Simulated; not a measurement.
The parent structure is ZnO in the wurtzite structure (space group P6_3mc, No. 186; a = 3.2799 Å, c = 5.2941 Å). Axes: x lies along a and z along c of the hexagonal cell.

All numbers come from PBE, PAW, 420 eV (without spin-orbit coupling), earlier PAW set.

It is then changed as follows: uniaxial strain ε_xx = +4.45 %, all other strain components held at zero; the atoms relax in the strained cell.

**Question.** Predict the stress tensor and what it implies for the stiffness.

**Answer.** Stress of the strained cell less that of the base (GPa, compression positive):
```
  -7.93    0.00    0.00
   0.00   -4.20    0.00
   0.00    0.00   -3.62
```

Then −Δσ_ii/ε with ε = 0.0445 gives secant stiffness values (nonlinear terms included at this strain): C11 ≈ 178 GPa, C12 ≈ 94 GPa and C13 ≈ 81 GPa.

As a check, the harmonic strain energy −½ V₀ Δσ:ε is 14 meV/atom; the computed energy rise is 14 meV/atom.

Stability against distortions was not tested.
